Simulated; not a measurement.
Functionals compared on the (0001) surface of TiB2 in its 1x1 cell (cut with top plane Ti, bottom plane Ti), outermost plane spacing 1.61 Å in the ideal cut (one of several cuts of this face), with 1 Ti a cell over the bulk's ratio, in the program (plane waves, PAW). The structure was relaxed with PBE; the other rows are single points on it. Cutoff 420 eV (500 eV for r2SCAN).

Slab: 10 atoms, B6Ti4, 9.7 Å thick at the start (thin: gaps and levels are the slab's own); k 14x14x1, smearing 0.1 eV, dipole-corrected; all atoms relaxed; symmetry of the start imposed; no spin, no spin-orbit, no U. These notes are the PBE run's.

```tsv
functional	work function of the top face (eV)	rough cost of the single point
PBE	4.65	–
LDA	4.82	about 11 core-seconds (a rough figure)
PBEsol	4.71	around 12 core-seconds (rough)
RPBE	?	about 12 core-seconds (a rough figure)
r2SCAN	4.77	roughly 30 core-seconds
```

Fill in the missing entries.


- RPBE, work function of the top face (eV): 4.54

The program is a code for electronic structure.
